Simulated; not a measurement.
The starting structures come from a database of crystals and need not be the phases stable at ambient conditions.

 Where the default PAW files enter, the runs use the earlier of the program's two default sets.

By LDA and PBEsol, the system below comes out a metal.

```xyz
4
Lattice="2.8271 0.0000 0.0000 -1.4135 2.4483 0.0000 0.0000 0.0000 9.1860" Properties=species:S:1:pos:R:3 pbc="T T T"
Al     0.0000     0.0000     0.0000
Al     0.0000     0.0000     4.5930
Al     0.0000     1.6322     2.2965
Al     1.4135     0.8161     6.8895
```

Space group of this cell: P6_3/mmc. The cell is taken as given; by PBEsol its mean pressure is 1.8 GPa.

The current runs along the normal of the first two printed vectors, the (001) plane. All runs by the program, plane waves and PAW, without spin-orbit coupling; the base is PBEsol.

| run | mean pressure (GPa) | G/A, both spins (10¹⁵ S/m²) |
|---|---|---|
| base | 1.8 | 1.32 |
| all lengths scaled by 0.98 | 7.9 | ? |
| all lengths scaled by 1.02 | -2.9 | 1.33 |
| lda in place of pbesol | -0.2 | 1.33 |
| lengths across the current scaled by 0.98, ions clamped | 5.8 | 1.37 |
| lengths across the current scaled by 1.02, ions clamped | -1.4 | 1.30 |
| lengths along the current scaled by 0.97, ions clamped | 4.8 | 1.27 |
| lengths along the current scaled by 1.03, ions clamped | -0.6 | 1.37 |

### Question
What belongs in the gaps?

### Answer

- all lengths scaled by 0.98, G/A, both spins (10¹⁵ S/m²): 1.31
